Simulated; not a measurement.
TlCl: response to strain

Consider TlCl in the CsCl type structure (space group Pm-3m, No. 221).

```xyz
2
Lattice="3.7692 0.0000 0.0000 0.0000 3.7692 0.0000 0.0000 0.0000 3.7692" Properties=species:S:1:pos:R:3 pbc="T T T"
Tl     0.0000     0.0000     0.0000
Cl     1.8846     1.8846     1.8846
```

Cartesian axes are those of the cell as printed.

Strains are applied to the cell and any free atomic positions relax.

The values are results of PBEsol (plane waves to 420 eV, PAW, no spin-orbit coupling), not measurements.

```json
[
 {"uniaxial strain ε_zz (%)": "-3", "band gap (eV)": "1.56"},
 {"uniaxial strain ε_zz (%)": "-2.5", "band gap (eV)": "1.60"},
 {"uniaxial strain ε_zz (%)": "-2", "band gap (eV)": "1.64"},
 {"uniaxial strain ε_zz (%)": "-1.5", "band gap (eV)": "?"},
 {"uniaxial strain ε_zz (%)": "-1", "band gap (eV)": "1.72"},
 {"uniaxial strain ε_zz (%)": "-0.5", "band gap (eV)": "1.76"},
 {"uniaxial strain ε_zz (%)": "0", "band gap (eV)": "1.79"}
]
```

### Question
Fit E_g = E₀ + Dε (ε in %) to the rows shown and predict the withheld row.

### Answer
Least squares on the printed values gives E₀ = 1.80 eV, D = 77.9 meV per % of strain (largest residual 0.01 eV); this predicts 1.68 eV, and the run gives 1.68 eV, in agreement.

With Tl present, leaving out spin-orbit coupling can change the band edges. Stability against distortions was not tested.

The program is a quantum-chemistry and plane-wave code.
